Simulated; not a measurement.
A self-consistent single point of CrAs (P6_3/mmc, 4 atoms in the cell) with the unnamed code

Method of the run: LDA (PW92), default PAW files made with PBE (plane waves; the unnamed code).

This input was run:

Unnamed-code input:
```yaml
# CrAs
crystal:
  lattice:
    - [3.64831100, 0.00000000, 0.00000000]
    - [-1.82415500, 3.15953000, 0.00000000]
    - [0.00000000, 0.00000000, 5.99793000]
  atoms:
    - { symbol: Cr, position_ang: [0.00000000, 0.00000000, 0.00000000], spin: 3.0 }
    - { symbol: Cr, position_ang: [0.00000000, 0.00000000, 2.99896500], spin: 3.0 }
    - { symbol: As, position_ang: [-0.00000149, 2.10635439, 1.49948250] }
    - { symbol: As, position_ang: [1.82415749, 1.05317561, 4.49844750] }
basis:
  ecutwfc: 420.0 eV
kpoints:
  mp_grid: { grid: [8, 8, 5] }
hamiltonian:
  xc: lda
  pseudopotentials: { kind: paw }
magnetization:
  spin_polarized: true
scf:
  occupations: { method: gaussian, width: 0.1 eV }
output:
  forces: true
  eigenvalues: true
  stress: true
```

Output, abridged:

```
WARN the atoms were moved onto the symmetric positions of the space group found under crystal.symmetry.tolerance 1.0e-5 (fractional …
WARN dft: RAYON_NUM_THREADS=1 ignored (pool sized by the plan → 1); use --threads N
Pseudopotentials: kind: paw
Pseudopotential: Cr, paw, valence charge 14
Pseudopotential: As, paw, valence charge 15
Crystal: 4 atoms, lattice volume = 69.138 Å³
Basis set: ecut = 420 eV, 1317 PW (Γ)
Bands: 39, of which v1, the nominal top of the filled ones, is band 29 counted from 1 (28 counted from 0)
Symmetry: 24 space group operations
Space group: P63/mmc (ITA 194), of the structure as read, at distance tolerance 4.1e-5 Å
Magnetic group: BNS 194.263 (UNI 1493), of the structure as read, at distance tolerance 4.1e-5 Å
k-points: 30 of 320
PAW frozen core: Cr, regenerated for the run's functional, and the local potential with it
PAW frozen core: As, regenerated for the run's functional, and the local potential with it
Initial density: superposition of atomic densities (chi_scale 0.1, normalization cell)
Starting moments: Σ|m| = 6 μB on 2 of 4 sites
Initial wavefunctions: pseudopotential atomic-orbital guess
Eigensolver: davidson
Functional: x = slater, c = lda
SCF iter   1: F=—  HF=-16195.629681 eV  |F-HF|=—  |Δ(HF+E_count)|=         —  Δρ=9.37e-2 (↑9.37e-2 ↓3.84e-2)  dr2=1.22e1  dr2_m=7.56e-1  M=4.315 μB ∫|m|=4.562 μB  β_m=0.30  ethr=3.10e-3  ⟨swp⟩=4.8  Hψ=7598  notcnv=0
Mixer restart at iter 1: flushing history
all-band conjugate gradients solve this SCF's bands
preconditioner: auto → Kerker (q_TF=auto, 2.650 Å⁻¹)
spin=Collinear: Kerker preconditioning applied to the charge; magnetization (m = ρ↑ − ρ↓) channel mixes plain (no charge-response kernel on spin).
SCF iter   2: F=—  HF=-16193.835416 eV  |F-HF|=—  |Δ(HF+E_count)|=    1.79e0  Δρ=2.99e-2 (↑2.99e-2 ↓2.87e-2)  dr2=2.69e0  dr2_m=7.54e-2  M=4.792 μB ∫|m|=5.190 μB  β_m=0.39  ethr=3.10e-3  ⟨swp⟩=3.0  Hψ=5087  notcnv=0  defer=142
SCF iter   3: F=—  HF=-16193.235215 eV  |F-HF|=—  |Δ(HF+E_count)|=   6.00e-1  Δρ=1.92e-2 (↑1.86e-2 ↓1.92e-2)  dr2=2.01e-1  dr2_m=1.68e-1  M=5.182 μB ∫|m|=5.756 μB  β_m=0.69  ethr=3.10e-3  ⟨swp⟩=2.0  Hψ=3424  notcnv=0  defer=155
SCF iter   4: F=—  HF=-16193.196456 eV  |F-HF|=—  |Δ(HF+E_count)|=         —  Δρ=7.66e-3 (↑7.66e-3 ↓2.44e-3)  dr2=5.63e-2  dr2_m=5.60e-3  M=5.299 μB ∫|m|=6.027 μB  β_m=0.69  ethr=3.46e-4  ⟨swp⟩=2.0  Hψ=4455  notcnv=0  defer=159
Mixer restart at iter 4: flushing history
SCF iter   5: F=—  HF=-16193.214444 eV  |F-HF|=—  |Δ(HF+E_count)|=   1.80e-2  Δρ=4.03e-3 (↑4.03e-3 ↓2.84e-3)  dr2=2.95e-3  dr2_m=6.82e-3  M=5.177 μB ∫|m|=5.900 μB  β_m=0.61  ethr=9.71e-5  ⟨swp⟩=2.1  Hψ=4624  notcnv=0  defer=154
SCF iter   6: F=—  HF=-16193.209322 eV  |F-HF|=—  |Δ(HF+E_count)|=   5.12e-3  Δρ=1.49e-3 (↑7.36e-4 ↓1.49e-3)  dr2=4.44e-3  dr2_m=2.90e-4  M=5.208 μB ∫|m|=5.935 μB  β_m=0.81  ethr=5.08e-6  ⟨swp⟩=2.0  Hψ=4398  notcnv=0  defer=154
SCF iter   7: F=—  HF=-16193.208662 eV  |F-HF|=—  |Δ(HF+E_count)|=   6.60e-4  Δρ=1.64e-3 (↑1.64e-3 ↓4.81e-4)  dr2=9.81e-4  dr2_m=5.98e-4  M=5.171 μB ∫|m|=5.894 μB  β_m=0.90  ethr=5.08e-6  ⟨swp⟩=2.0  Hψ=3221  notcnv=0  defer=154
SCF iter   8: F=—  HF=-16193.208801 eV  |F-HF|=—  |Δ(HF+E_count)|=   1.39e-4  Δρ=5.04e-4 (↑5.04e-4 ↓1.50e-4)  dr2=2.53e-4  dr2_m=2.86e-5  M=5.181 μB ∫|m|=5.904 μB  β_m=0.77  ethr=1.69e-6  ⟨swp⟩=2.0  Hψ=3690  notcnv=0  defer=154
SCF iter   9: F=—  HF=-16193.208724 eV  |F-HF|=—  |Δ(HF+E_count)|=   7.70e-5  Δρ=1.11e-4 (↑1.11e-4 ↓7.31e-5)  dr2=2.50e-5  dr2_m=9.35e-7  M=5.185 μB ∫|m|=5.909 μB  β_m=0.89  ethr=4.35e-7  ⟨swp⟩=2.0  Hψ=3607  notcnv=0  defer=154
SCF iter  10: F=—  HF=-16193.208723 eV  |F-HF|=—  |Δ(HF+E_count)|=   9.99e-7  Δρ=4.80e-5 (↑4.80e-5 ↓1.69e-5)  dr2=1.95e-6  dr2_m=4.33e-7  M=5.186 μB ∫|m|=5.911 μB  β_m=0.94  ethr=4.32e-8  ⟨swp⟩=2.0  Hψ=3496  notcnv=0  defer=154
SCF iter  11: F=—  HF=-16193.208722 eV  |F-HF|=—  |Δ(HF+E_count)|=   4.00e-7  Δρ=3.61e-6 (↑3.61e-6 ↓3.47e-6)  dr2=4.01e-8  dr2_m=7.21e-10  M=5.186 μB ∫|m|=5.910 μB  β_m=0.97  ethr=3.36e-9  ⟨swp⟩=2.3  Hψ=3185  notcnv=0  defer=154
SCF iter  12: F=-16193.208722 eV  HF=-16193.208722 eV  |F-HF|=2.18e-8  |Δ(HF+E_count)|=   6.05e-9  Δρ=2.88e-6 (↑2.88e-6 ↓2.26e-6)  dr2=2.49e-8  dr2_m=1.00e-10  M=5.186 μB ∫|m|=5.910 μB  ethr=6.91e-11  ⟨swp⟩=7.7  Hψ=8892  notcnv=0
SCF 1 converged in 12 iterations: F = -16193.208722 eV  dr2 = 2.49e-8
WARN: an SCF from antiferromagnetic starting moments (-3.00, 3.00, 0.00, 0.00 Bohr magnetons, atom by atom) was not made, by what the run has read of turns of …
SCF converged after 12 iterations
Magnetization: 5.1857 μB (31.5929 up, 26.4071 down)
Absolute magnetization: 5.8989 μB (∫|ρ↑−ρ↓|, with the PAW one-centre terms)
Spin contamination: 0.1617 ħ² per cell (⟨S²⟩ above its minimum at these occupations)
Per-site moments (μB) at R_I (Å): [(2.535040857017001, 1.0665476184149116), (2.535040857016999, 1.0665476184149116), (-0.14304052696804195, 1.0665476184149116), (-0.14304052696804107, 1.0665476184149116)]
Free energy (F): -16193.208722 eV
Harris-Foulkes:  -16193.208722 eV  (|F-HF|=2.18e-8)
Internal energy: -16193.192826 eV  (E = F + TS)
E sigma→0 (E₀):  -16193.200774 eV
Entropy (-TS):   -0.015896 eV (-3.974 meV/atom)
Fermi energy:    12.592095 eV
--- Per-component energies (eV) ---
  E_band       = -861.462022
  E_kinetic    = 890.217335
  E_local      = -6125.284300  (includes V_loc(G=0)·N_el)
  E_nonlocal   = -1156.046141
  E_hartree    = 3038.018457
  E_xc         = -431.768104
  E_vxc        = -510.479012  (∫ρ·V_xc dr)
  E_paw        = -5795.835308  (= ΣΔE_a)
  E_vpaw       = -35.898412  (= ΣTr[D̂ρ^β])
  E_aug_tail   = 0.000744  (compensation charges beyond the density's cutoff)
  E_ewald      = -6617.376218
  E_core_change = 4.880710  (= ΣΔE_core)
  E_smearing   = -0.015896  (= −TS)
  E_closure    = -0.000000  (closes the sum)
  Σ components = -16193.208722   (vs F -16193.208722, Δ=0.00e0)
--- Forces (eV/Å), atoms counted from 1 ---
  atom   1  Cr    -0.00000000     0.00000000    -0.00000000
   [... zero for the other atoms too ...]
  max |Σ_I F_I| component: 2.31e-18 eV/Å
--- Stress (GPa, compression-positive) ---
      -12.220979      -0.000000       0.000000
       -0.000000     -12.220979      -0.000000
        0.000000      -0.000000     -19.296812
  P = ⅓ Tr σ = -14.5796 GPa (-145.796 kbar)
  The stress holds the Pulay correction. Without it, at fixed plane waves, as pw.x and ABINIT print it: P = -14.6489 GPa
--- Band table (eV; the first three rows and the last of 60) ---
  k-point 0 ↑: bands = ["-59.3787", "-59.3702", "-31.1093", "-31.0801", "-31.0801", "-31.0704", "-31.0704", "-31.0101", "-22.9761", "-22.9761", "-22.9706", "-22.9706", "-22.9643", "-22.9641", "-22.9641", "-22.9626", "-22.9620", "-22.9620", [...]
  k-point 1 ↑: bands = ["-59.3779", "-59.3710", "-31.0999", "-31.0791", "-31.0791", "-31.0713", "-31.0713", "-31.0197", "-22.9756", "-22.9756", "-22.9711", "-22.9711", "-22.9641", "-22.9639", "-22.9639", "-22.9628", "-22.9622", "-22.9622", [...]
  k-point 2 ↑: bands = ["-59.3758", "-59.3731", "-31.0767", "-31.0767", "-31.0752", "-31.0738", "-31.0738", "-31.0445", "-22.9742", "-22.9742", "-22.9725", "-22.9725", "-22.9637", "-22.9634", "-22.9634", "-22.9632", "-22.9628", "-22.9628", "0.2427", [...]
  k-point 29 ↓: bands = ["-56.7756", "-56.7727", "-28.6782", "-28.6443", "-28.4905", "-28.4870", "-28.4849", "-28.4818", "-23.0057", "-23.0041", "-23.0039", "-23.0035", "-22.9956", "-22.9952", "-22.9938", "-22.9936", "-22.9927", "-22.9922", [...]
```

The run converged in 12 iterations.

The starting cell comes from a database of computed structures (which also holds hypothetical and non-ambient phases and stackings), without a prior relaxation at this level. Its lattice was rescaled by up to half a per cent. The magnetic order is the one reached from the typed start; others were not searched systematically. The program warned that, by what it read of turns of the moments, another magnetic order lies lower. With a pressure of about -15 GPa the cell is away from its equilibrium volume at this level. The unnamed code's pressure includes its estimate of the finite-basis (Pulay) stress.
